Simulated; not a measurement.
Cell and atoms of molten Si₂₄O₅₀Ti: The frame is taken from the liquid, at a set temperature of 3500 K (mean kinetic temperature of the stretch 3545 K), run with the CHGNet potential and a short-range wall. O atoms were pushed apart under 1.9 Å during the dynamics, to hinder bonds among them. The volume is set by the preparation, not predicted. It is a model cell: composition and starting density were chosen by hand, and all elements were melted together. Levels lie close to the Fermi energy in this frame, and no moments were tried. The stretch lasted under a few ps.

```
TiO50Si24
1.0
   10.40554     0.00000     0.00000
    0.00000    10.40554     0.00000
    0.00000     0.00000    10.40554
Si O Ti
24 50 1
Direct
  0.63902   0.37453   0.33605
  0.43008   0.95546   0.31982
  0.21752   0.32331   0.17200
  0.67356   0.91519   0.47006
  0.44410   0.68653   0.21197
  0.72407   0.66936   0.31713
  0.49990   0.42700   0.61423
  0.60014   0.27374   0.09008
  0.85885   0.11437   0.81191
  0.27636   0.98099   0.78478
  0.41854   0.72689   0.94676
  0.95613   0.10513   0.49041
  0.61886   0.60943   0.78137
  0.95946   0.69795   0.10437
  0.95118   0.90201   0.90113
  0.14952   0.44279   0.91341
  0.61083   0.88740   0.76435
  0.62433   0.27800   0.82239
  0.34069   0.44912   0.41909
  0.02612   0.16578   0.05097
  0.20923   0.03814   0.51903
  0.11291   0.23630   0.70581
  0.58588   0.97472   0.04575
  0.16508   0.74507   0.93082
  0.87896   0.69640   0.24702
  0.37994   0.64307   0.05867
  0.16617   0.18175   0.10949
  0.46368   0.62266   0.84459
  0.68685   0.73581   0.46164
  0.15215   0.61658   0.85996
  0.63214   0.10828   0.07458
  0.89632   0.24680   0.09452
  0.95021   0.19966   0.90119
  0.70772   0.35745   0.02302
  0.44917   0.96161   0.77538
  0.07412   0.97802   0.45182
  0.33807   0.44801   0.59313
  0.24883   0.93505   0.64897
  0.97296   0.22758   0.39099
  0.97230   0.17451   0.68073
  0.54990   0.33035   0.21549
  0.99681   0.00122   0.04033
  0.36590   0.55281   0.29740
  0.55004   0.97051   0.40606
  0.21601   0.12648   0.79813
  0.87947   0.77730   0.98144
  0.18483   0.18763   0.56524
  0.54446   0.80758   0.98364
  0.54810   0.42908   0.45858
  0.31754   0.30082   0.30547
  0.82616   0.99625   0.46058
  0.55386   0.55556   0.66265
  0.67162   0.96796   0.90512
  0.51983   0.25690   0.94974
  0.69262   0.46277   0.85219
  0.70925   0.74374   0.81236
  0.11071   0.76067   0.07028
  0.73935   0.49688   0.30766
  0.89473   0.97336   0.76434
  0.26212   0.42052   0.02823
  0.30592   0.03496   0.37068
  0.09470   0.37144   0.26442
  0.71116   0.18282   0.72880
  0.18076   0.37807   0.74515
  0.40145   0.80152   0.30093
  0.68816   0.87415   0.13033
  0.51072   0.29499   0.66492
  0.61205   0.67166   0.22465
  0.07499   0.85011   0.84827
  0.29179   0.84729   0.91790
  0.45115   0.97545   0.15652
  0.74061   0.26715   0.33887
  0.00646   0.54744   0.06860
  0.70150   0.92445   0.63698
  0.89583   0.33198   0.24369
```

All values below come from PBE, scalar-relativistic without spin-orbit coupling (plane waves to 420 eV, PAW). Sampling: the zone centre alone; Fermi-Dirac width 0.1 eV; no spin polarisation. One k-point is coarse where levels lie close to the Fermi energy, as here: forces can move by some tenths of an eV/Å on a denser mesh.

### Question
What static pressure (without the ions' kinetic part) does the frame have on this sampling and cutoff?

### Answer
-4.42 GPa

### Question
Give the DFT forces beside those of the CHGNet potential, and the mean absolute difference of the components.

### Answer

```
atom     Fx     Fy     Fz  Fx CHGNet  Fy CHGNet  Fz CHGNet
----  -----  -----  -----  ---------  ---------  ---------
Si1   -0.58   2.61   0.19      -0.78       2.74       0.83
Si2   -2.98  -0.03  -6.61      -3.57       0.32      -6.08
Si3   -0.92   1.74   1.79      -0.55       1.53       2.10
Si4    6.65  -1.45   4.06       6.61      -1.33       4.78
Si5    0.67  -3.36   0.09       0.27      -4.43      -0.01
Si6    5.58  -1.43   0.64       5.78      -1.90       1.31
Si7   -2.46   2.59  -3.43      -2.99       2.44      -3.46
Si8    2.21  -4.30  -6.01       0.96      -4.89      -5.54
Si9   -2.56   2.83  -3.19      -2.60       2.05      -2.94
Si10   4.27   0.58   3.41       4.21       1.10       3.07
Si11   3.49   4.12  -3.01       3.27       3.80      -3.08
Si12  -1.33  -2.73  -3.28      -1.26      -2.74      -2.96
Si13   2.69  -0.81   7.16       1.99       0.15       6.48
Si14   0.01  -1.72  -1.69       0.30      -1.72      -1.50
Si15  -4.44   0.21   5.35      -3.94       1.04       4.71
Si16  -0.28   2.84  -0.32      -0.04       3.03      -0.75
Si17   1.21   1.86   4.19       1.26       1.78       3.97
Si18  -1.95   3.95   1.07      -2.14       3.41       0.34
Si19   0.87  -1.36  -2.52       0.54      -1.13      -1.91
Si20  -3.67  -3.82  -2.35      -4.00      -4.11      -2.38
Si21   0.46  -1.95  -2.62       0.37      -1.96      -2.52
Si22   5.18  -0.79   0.82       5.48      -0.61       0.45
Si23   0.20  -7.82   2.04      -0.31      -7.13       1.08
Si24  -2.23   3.04   0.46      -2.08       3.26      -0.14
O25   -1.22   0.33   0.05      -1.52       0.76       0.10
O26   -1.19  -1.34   7.67      -1.24      -0.89       8.27
O27    1.23   1.01  -0.01       0.86       1.15      -0.31
O28    0.61   0.59  -0.81       0.73       0.82      -0.73
O29    0.71   2.52  -2.10       0.72       2.55      -2.22
O30    1.30  -4.97  -0.96       1.18      -4.69      -1.10
O31    1.63   7.66   3.05       1.74       7.73       3.60
O32    1.37   0.00   3.89       1.15       0.56       4.35
O33    1.59   0.05  -0.33       2.05       0.00      -0.37
O34    1.90  -0.40   1.90       2.55       0.51       0.72
O35    0.78  -0.56  -0.31       0.80      -0.93      -0.12
O36   -0.56   3.33   2.50      -0.33       3.17       2.67
O37    0.32   0.60  -5.01       0.91       0.68      -5.39
O38   -1.83  -0.15  -6.49      -1.91      -0.32      -6.67
O39   -0.75  -1.57   1.45      -1.21      -1.56       1.23
O40   -1.75  -0.33  -2.77      -1.42      -0.18      -2.99
O41   -2.61   1.60   3.02      -2.42       1.34       2.53
O42   -0.35   1.45  -1.97      -0.45       1.18      -2.05
O43    0.58   0.58   0.98       0.96       1.52       0.27
O44    1.92   0.99   1.85       2.05       0.91       1.51
O45   -0.74  -0.52   0.96      -1.00      -0.28       1.21
O46    1.33   0.86   0.28       0.98       0.92       0.64
O47   -0.15  -0.09   0.23      -0.19      -0.24       0.27
O48   -2.04   1.28   0.00      -2.09       1.41       0.43
O49   -1.05  -0.87  -1.54      -0.86      -0.75      -1.65
O50    0.01   2.48   0.56       0.32       2.23       0.44
O51   -0.58   0.95  -0.35      -0.40       1.20      -0.77
O52    0.48   0.80  -4.68       1.26       0.70      -4.11
O53    0.18   0.84  -4.09      -0.03       0.77      -3.93
O54   -1.05   0.28  -3.29      -1.15       0.53      -3.26
O55   -2.18   1.07  -3.85      -2.06       0.59      -3.15
O56   -3.83  -1.39  -2.98      -4.08      -1.91      -3.35
O57   -0.80   0.19   3.12      -0.68       0.11       3.47
O58    0.46   1.20   0.95       0.47       0.90       0.58
O59    0.25  -1.36   2.52       0.28      -1.32       2.96
O60   -1.34  -2.02   1.36      -1.57      -2.23       1.35
O61   -0.74  -0.28   3.53      -0.47      -0.57       3.53
O62   -1.18   0.35  -2.14      -1.47       0.57      -2.51
O63    2.96  -0.52   3.36       3.07      -0.37       3.47
O64   -2.50  -1.08   2.01      -3.20      -1.50       3.02
O65   -0.83  -0.54   1.17      -0.80      -0.60       1.05
O66   -0.07   1.72   0.93      -0.19       1.17       0.47
O67    2.43  -5.15   5.32       2.99      -5.06       5.81
O68   -7.38   0.09  -3.22      -7.26       0.57      -3.43
O69    4.95  -1.51  -3.04       4.89      -1.65      -2.83
O70    0.87  -1.34  -0.88       1.38      -1.69      -0.55
O71    0.16   0.76   0.94       0.79       0.81       0.53
O72    2.42  -2.02   0.09       2.57      -2.22       0.10
O73   -1.28  -0.14   0.51      -1.11      -0.36      -0.06
O74   -3.96  -0.61  -1.33      -4.00      -0.82      -1.16
Ti75   1.44   0.37   1.65       1.60       0.06       2.26
```
(forces in eV/Å)
Mean absolute difference 0.301 eV/Å against an r.m.s. DFT component of 2.54 eV/Å.
